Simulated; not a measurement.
Sensitivity of a calculation on Li₂O (Fm-3m, 3 atoms in the cell) to its settings

```yaml
crystal:
  lattice:
    - [0.00000, 2.38223, 2.38223]
    - [2.38223, 0.00000, 2.38223]
    - [2.38223, 2.38223, 0.00000]
  atoms:
    - { symbol: Li, position: [0.75000, 0.75000, 0.75000] }
    - { symbol: Li, position: [0.25000, 0.25000, 0.25000] }
    - { symbol: O, position: [0.00000, 0.00000, 0.00000] }
```

Base run A: HSE06, PAW files made with PBE, self-consistent single point.

Its settings: basis.ecutwfc = 420 eV; kpoints.mp_grid.grid = 8 8 8; hamiltonian.xc = hse06; hamiltonian.pseudopotentials = {kind: paw} (the program's default PAW files); scf.occupations.method = gaussian; scf.occupations.width = 0.05 eV.

The starting cell comes from a database of computed structures (which also holds hypothetical and non-ambient phases and stackings), without a prior relaxation at this level. Its lattice was rescaled by a random factor within 2.5 % of one. In the base run, with a pressure of about -9 GPa the cell is away from its equilibrium volume at this level. The program's pressure includes its estimate of the finite-basis (Pulay) stress.

ΔF is the free energy per atom less that of run A. A dash stands where there is no value to compare (another energy zero or no entropy term, no result, no spin, no clean gap, or a mesh too coarse for one). Absolute energies have different zeros for different potentials, functionals, Hubbard and dispersion terms and are not compared across them.

These are the values that this program gave, and no reference.

Run A gave: pressure (GPa) -8.80; gap on the mesh (eV) 6.198; k-points 29.

Runs:
- B: hamiltonian.xc: hse06 → pbe [PBE]
- C: hamiltonian.xc: hse06 → pbe0 [PBE0]
- D: kpoints.mp_grid.shift: default → 0 0 0.5
- E: scf.convergence.dr2_threshold: default (1e-07 eV) → 1e-10 eV
- F: scf.exx.singularity: default → gygi_baldereschi
- G: scf.mixing.preconditioner: default (the program chose none) → kerker
- H: scf.self_checks: default → high
- I: scf.mixing.algorithm: default (the program chose MSR1) → anderson; scf.mixing.beta: default → 0.1

Q: What does run D change against A?

A: The free energy hardly moves (within 1 meV/atom), the pressure stays at -8.80 GPa and the gap on the mesh goes from 6.198 to 6.334 eV. The crystal's own gap is unchanged: the shifted mesh misses Γ, where run A finds both band edges.

Q: What does run B change against A?

A: The pressure goes from -8.80 to -5.94 GPa and the gap on the mesh goes from 6.198 to 4.616 eV.

```json
[
 {"run": "A", "ΔF (meV/atom)": "0.00", "pressure (GPa)": "-8.80", "gap on the mesh (eV)": "6.198", "k-points": "29"},
 {"run": "B", "ΔF (meV/atom)": "–", "pressure (GPa)": "-5.94", "gap on the mesh (eV)": "4.616", "k-points": "29"},
 {"run": "C", "ΔF (meV/atom)": "–", "pressure (GPa)": "-8.77", "gap on the mesh (eV)": "6.922", "k-points": "29"},
 {"run": "D", "ΔF (meV/atom)": "0.00", "pressure (GPa)": "-8.80", "gap on the mesh (eV)": "6.334", "k-points": "60"},
 {"run": "E", "ΔF (meV/atom)": "0.00", "pressure (GPa)": "-8.80", "gap on the mesh (eV)": "6.198", "k-points": "29"},
 {"run": "F", "ΔF (meV/atom)": "–", "pressure (GPa)": "-8.80", "gap on the mesh (eV)": "6.198", "k-points": "29"},
 {"run": "G", "ΔF (meV/atom)": "0.00", "pressure (GPa)": "-8.80", "gap on the mesh (eV)": "6.198", "k-points": "29"},
 {"run": "H", "ΔF (meV/atom)": "0.00", "pressure (GPa)": "-8.80", "gap on the mesh (eV)": "6.198", "k-points": "29"},
 {"run": "I", "ΔF (meV/atom)": "0.00", "pressure (GPa)": "-8.80", "gap on the mesh (eV)": "6.198", "k-points": "29"}
]
```

Keys are those of the program.
